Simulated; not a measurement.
The parent structure is BeTe in the zinc blende structure (space group F-43m, No. 216; a = 5.604 Å). Axes: x, y, z lie along the cube axes.

Structures relaxed with PBEsol/PAW, without spin-orbit coupling.

Base:

Simulated powder pattern, Cu Kα1, λ = 1.54056 Å (kinematic, ideal powder, no thermal factors, no anomalous dispersion; the 10 strongest lines at most, above 2 %, up to 2θ = 90°):

| 2θ (°) | I/Imax (%) | hkl |
|---|---|---|
| 27.54 | 100 | (111) |
| 31.91 | 46 | (200) |
| 45.75 | 40 | (220) |
| 54.24 | 44 | (311) |
| 56.86 | 12 | (222) |
| 66.70 | 6.5 | (400) |
| 73.61 | 18 | (331) |
| 75.86 | 15 | (420) |
| 84.65 | 14 | (422) |

After one change:

Simulated powder pattern, Cu Kα1, λ = 1.54056 Å (kinematic, ideal powder, no thermal factors, no anomalous dispersion; the 10 strongest lines at most, above 2 %, up to 2θ = 90°):

```tsv
2θ (°)	I/Imax (%)
27.44	100
27.65	98
31.91	91
45.48	14
45.75	53
54.06	30
54.18	15
54.30	15
54.42	29
75.86	20
```

Question: Which of these changes matches the shifts?
A) tensor shear ε_xy = +0.57 %
B) tensor shear ε_xy = +1.43 %
C) tensor shear ε_xy = +2.00 %
D) tensor shear ε_xy = +0.86 %

Answer: A, tensor shear ε_xy = +0.57 %. Its volume per atom is 22.00 Å³ against 22.00 Å³, and its space group is Imm2 (No. 44).

The cells carry an imposed strain or load. Whether these cells are dynamically stable was not tested.
